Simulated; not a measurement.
Take BeSe in the zinc blende structure (space group F-43m, No. 216; a = 5.1289 Å) as the base.

The change: a hydrostatic pressure of 10 GPa.

Levels (PAW): PBEsol (420 eV, without spin-orbit coupling); r2SCAN (500 eV, spin-orbit coupling left out).

The geometry is relaxed with PBEsol.

| Property | Value |
|---|---|
| PBEsol hole mass | 0.25, 0.40, 0.40 mₑ (at Γ) |
| PBEsol lowest conduction level above the VBM at special points | X 2.22 eV; U 3.51 eV; K 3.51 eV; L 4.67 eV |
| PBEsol electron mass | 0.80 mₑ along k, 0.25 mₑ across (at X) |

Problem. What does r2SCAN give at this geometry for the hole mass, lowest conduction level above the VBM at special points and electron mass?

Solution. The hole mass (degenerate bands, along [100]) goes from 0.25, 0.40, 0.40 mₑ (at Γ) to 0.26, 0.41, 0.41 mₑ (at Γ); the lowest conduction level above the VBM at special points changes from X 2.22 eV; U 3.51 eV; K 3.51 eV; L 4.67 eV to X 2.84 eV; U 4.12 eV; K 4.12 eV; L 5.36 eV; the electron mass changes from 0.80 mₑ along k, 0.25 mₑ across (at X) to 0.79 mₑ along k, 0.25 mₑ across (at X).

Single points use the geometry relaxed with PBEsol. Their cutoffs differ, which shifts pressures a little. The levels and masses belong to the bands next to the band gap. Load acts through the strain it causes; cell and atoms are relaxed under it. Effective masses come from finite differences of ±0.01 Å⁻¹. Along k means along the line from Γ to the band edge. Stability against distortions was not tested. Competing high-pressure phases were not computed.
